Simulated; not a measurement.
## CaCl2 (P4₂/mnm, No. 136, 6 atoms in the cell; start mp-22904; another space group than a measured phase of this formula)

Level of theory: PBEsol (PAW).

Settings: plane-wave cutoff 500 eV, 6×6×10 k mesh (along the axes of the cell as run), gaussian smearing 0.02 eV, scalar-relativistic PAW data made under PBE.

Cell (relaxed at this level):

```cif
data_Ca2Cl4
_chemical_formula_sum 'Ca2 Cl4'
_space_group_name_H-M_alt 'P 1'
_space_group_IT_number 1
_cell_length_a 6.34695
_cell_length_b 6.34695
_cell_length_c 4.13107
_cell_angle_alpha 90.000
_cell_angle_beta 90.000
_cell_angle_gamma 90.000
loop_
_space_group_symop_operation_xyz
  'x, y, z'
loop_
_atom_site_label
_atom_site_type_symbol
_atom_site_fract_x
_atom_site_fract_y
_atom_site_fract_z
_atom_site_occupancy
Ca1 Ca 0.50000 0.50000 0.50000 1
Ca2 Ca 0.00000 0.00000 0.00000 1
Cl1 Cl 0.69671 0.69671 0.00000 1
Cl2 Cl 0.30329 0.30329 0.00000 1
Cl3 Cl 0.80329 0.19671 0.50000 1
Cl4 Cl 0.19671 0.80329 0.50000 1
```

For CaCl2 (P4₂/mnm, No. 136, 6 atoms in the cell; start mp-22904; another space group than a measured phase of this formula), the band gap comes out as 5.24 eV (on the SCF k mesh).

Note: the relaxation could not lower the start's symmetry, so the cell can be a saddle point above a distorted one.

The computed numbers hold no vibrational or temperature effects.

Cost on a shared machine: about 80 core-seconds (a rough figure).

A start named mp-… is a Materials Project structure, which need not be a measured phase.

The program is an electronic-structure code.
